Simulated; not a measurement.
The parent structure is Au in the fcc (Cu type) structure (space group Fm-3m, No. 225; a = 4.157 Å). Axes: x, y, z lie along the cube axes.

Calculations: PBE, no spin-orbit coupling.

One thing is altered: a free-standing slab of 4 layers (4 atoms, 1 a layer) is cut normal to [111], with 15 Å of vacuum and the in-plane cell held at bulk.

Problem. How does this affect the change of the spacing d12 from its bulk value of 2.400 Å, excess energy per area of both faces and change of the spacing d23 from its bulk value of 2.400 Å?

Solution. The change of the spacing d12 from its bulk value of 2.400 Å comes out as +1.1 %; the excess energy per area of both faces (slab less bulk energy over the cell's area: twice a surface energy) comes out as 1.4 J/m² (uncertain by up to 0.09 J/m²); the change of the spacing d23 from its bulk value of 2.400 Å comes out as -0.7 %.

The excess energy carries the mismatch between the slab's and the bulk's meshes. Stability against distortions was not tested.
